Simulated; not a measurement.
Consider B vacancy in TiB2 (P6/mmm), neutral cell. Computed with PBE, PAW (plane waves to 420 eV).

Settings: 81 host sites, the relaxed PBE lattice, a 2×2×2 k-point mesh shifted by half a step along c, smearing 0.10 eV, spin-restricted, no image-charge correction. No zero-point or tunnelling terms. Forms of the defect that were not tried may lie lower.

Barriers: single points on a 3×3×3 k-point mesh shifted by half a step along c at the bands' geometries.

Relaxed starting cell (atoms counted from 1):

```
Ti27B53
1.0
    9.09672     0.00000     0.00000
   -4.54836     7.87799     0.00000
    0.00000     0.00000     9.67231
Ti B
27 53
Direct
  0.99953   0.99949   0.00248
  0.99938   0.99944   0.33169
  0.99994   0.00044   0.66708
  0.99941   0.33334   0.00244
  0.99939   0.33326   0.33169
  0.99997   0.33277   0.66706
  0.99999   0.66663   0.00091
  0.99997   0.66661   0.33325
  0.99919   0.66623   0.66706
  0.33285   0.99985   0.00148
  0.33273   0.99993   0.33263
  0.33313   0.99959   0.66706
  0.33332   0.33325   0.00241
  0.33337   0.33331   0.33172
  0.33230   0.33278   0.66709
  0.33288   0.66619   0.00146
  0.33285   0.66620   0.33269
  0.33315   0.66685   0.66707
  0.66662   0.99994   0.00150
  0.66648   0.99989   0.33268
  0.66591   0.99959   0.66707
  0.66613   0.33276   0.00093
  0.66613   0.33277   0.33323
  0.66651   0.33355   0.66707
  0.66609   0.66663   0.00092
  0.66607   0.66663   0.33321
  0.66649   0.66625   0.66711
  0.11071   0.22203   0.49729
  0.11075   0.22201   0.83680
  0.11103   0.55475   0.16708
  0.11082   0.55514   0.49967
  0.11083   0.55514   0.83448
  0.11108   0.88951   0.16708
  0.11081   0.88898   0.49964
  0.11081   0.88898   0.83454
  0.44320   0.22164   0.16706
  0.44377   0.22192   0.49965
  0.44377   0.22190   0.83452
  0.44307   0.55476   0.16703
  0.44377   0.55514   0.49965
  0.44376   0.55515   0.83450
  0.44404   0.88864   0.16708
  0.44406   0.88869   0.49999
  0.44407   0.88869   0.83417
  0.77788   0.22162   0.16712
  0.77761   0.22191   0.49962
  0.77763   0.22192   0.83450
  0.77740   0.55539   0.16706
  0.77739   0.55532   0.50040
  0.77740   0.55533   0.83370
  0.77789   0.88955   0.16706
  0.77759   0.88896   0.49961
  0.77760   0.88899   0.83454
  0.22454   0.10829   0.16701
  0.22176   0.11099   0.49968
  0.22177   0.11096   0.83436
  0.22449   0.44951   0.16707
  0.22177   0.44407   0.49973
  0.22177   0.44407   0.83443
  0.22156   0.77738   0.16707
  0.22160   0.77746   0.50028
  0.22159   0.77743   0.83387
  0.55524   0.11111   0.16708
  0.55527   0.11114   0.50025
  0.55532   0.11114   0.83387
  0.55543   0.44432   0.16707
  0.55481   0.44402   0.49994
  0.55482   0.44402   0.83423
  0.55536   0.77749   0.16706
  0.55529   0.77746   0.50031
  0.55531   0.77747   0.83385
  0.88328   0.10829   0.16718
  0.88864   0.11096   0.49971
  0.88869   0.11098   0.83446
  0.88833   0.44429   0.16707
  0.88872   0.44401   0.49990
  0.88873   0.44404   0.83427
  0.88842   0.77734   0.16708
  0.88868   0.77791   0.49989
  0.88868   0.77792   0.83426
```

End state 1 differs by these moves (Å; atoms that move under 0.08 Å are left out):

```csv
atom,element,Δx,Δy,Δz
72,B,1.59,0.92,0.00
```

Problem. What is the computed forward and backward barriers to end state 1 (PBE, PAW)?

Solution. forward 1.52 eV, backward 1.52 eV; at the saddle point atom 72 has neighbours 2 B at 2.28, 2 B at 2.29; 4 Ti at 2.26 Å. The saddle point's order was not checked, and it lies on a symmetry element of the cell, where a band can be held.
